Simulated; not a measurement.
(MgO)4/(ZnO)16 wurtzite (0001) superlattice on GaN (MgO held in this type, which need not be the stable form), space group P3m1.

```
CELL_PARAMETERS angstrom
      3.21814     0.00000     0.00000
     -1.60907     2.78699     0.00000
      0.00000     0.00000    53.62752
ATOMIC_POSITIONS crystal
  Mg 0.33333 0.66667 0.99831
  O  0.33333 0.66667 0.03536
  Mg 0.66667 0.33333 0.04772
  O  0.66667 0.33333 0.08474
  Mg 0.33333 0.66667 0.09710
  O  0.33333 0.66667 0.13412
  Mg 0.66667 0.33333 0.14653
  O  0.66667 0.33333 0.18362
  Zn 0.33333 0.66667 0.19687
  O  0.33333 0.66667 0.23406
  Zn 0.66667 0.33333 0.24699
  O  0.66667 0.33333 0.28422
  Zn 0.33333 0.66667 0.29717
  O  0.33333 0.66667 0.33439
  Zn 0.66667 0.33333 0.34734
  O  0.66667 0.33333 0.38456
  Zn 0.33333 0.66667 0.39750
  O  0.33333 0.66667 0.43473
  Zn 0.66667 0.33333 0.44767
  O  0.66667 0.33333 0.48490
  Zn 0.33333 0.66667 0.49784
  O  0.33333 0.66667 0.53506
  Zn 0.66667 0.33333 0.54801
  O  0.66667 0.33333 0.58523
  Zn 0.33333 0.66667 0.59818
  O  0.33333 0.66667 0.63540
  Zn 0.66667 0.33333 0.64834
  O  0.66667 0.33333 0.68557
  Zn 0.33333 0.66667 0.69851
  O  0.33333 0.66667 0.73574
  Zn 0.66667 0.33333 0.74868
  O  0.66667 0.33333 0.78591
  Zn 0.33333 0.66667 0.79885
  O  0.33333 0.66667 0.83608
  Zn 0.66667 0.33333 0.84902
  O  0.66667 0.33333 0.88625
  Zn 0.33333 0.66667 0.89918
  O  0.33333 0.66667 0.93642
  Zn 0.66667 0.33333 0.94942
  O  0.66667 0.33333 0.98655
```

All values below come from PBE (plane waves to 420 eV, PAW). Spin–orbit coupling is left out; PBE gaps are too small against experiment. Its k-point mesh 9×9×1, Fermi–Dirac width 0.01 eV.

Question: List the levels next to the gap at Γ of this cell's own (folded) zone, from the top of the valence band (the table ends after a fixed count of bands, which can cut a degenerate set).

Answer: 
```
band  E − E_v (eV)
----  ------------
v4          -0.085
v3          -0.085
v2           0.000
v1           0.000
c1           0.669
c2           0.935
c3           1.200
c4           1.541
```
